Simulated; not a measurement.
Start from InP in the zinc blende structure (space group F-43m, No. 216; a = 5.9595 Å). Axes: x, y, z lie along the cube axes.

(Cell as relaxed with PBE.)

Levels (PAW): PBE (420 eV, scalar-relativistic without spin-orbit coupling); r2SCAN (500 eV, no spin-orbit coupling).

Each level relaxes its own structure.

```tsv
base	PBE	r2SCAN
volume per atom	26.46 Å³	25.76 Å³
lattice parameter a	5.960 Å	5.907 Å
band gap	0.44 eV	1.03 eV
```

Perturbation: the cell is compressed by 3.90 % along x with no lateral relaxation; the atoms relax in the strained cell.

```csv
quantity,PBE,r2SCAN
band gap,0.54 eV,1.13 eV
"valence-band top at Γ (three highest levels, from the VBM)","0.00, -0.17, -0.17 eV","0.00, -0.19, -0.19 eV"
"stress (xx, yy, zz, yz, xz, xy; compression positive)","(3.53, 2.07, 2.07, 0.00, 0.00, 0.00) GPa","(3.97, 2.40, 2.40, 0.00, 0.00, 0.00) GPa"
electron mass,"0.045 mₑ along x, 0.055 mₑ across (at Γ)","0.082 mₑ along x, 0.089 mₑ across (at Γ)"
hole mass,"0.045 mₑ along x, 0.42 mₑ across (at Γ)","0.082 mₑ along x, 0.40 mₑ across (at Γ)"
```

PBE's band gap lies 0.59 eV below r2SCAN's. Neither level is exact; r2SCAN is the comparison here, not a measurement.

Masses are band curvatures over ±0.01 Å⁻¹ around the edge. Whether these cells are dynamically stable was not tested.
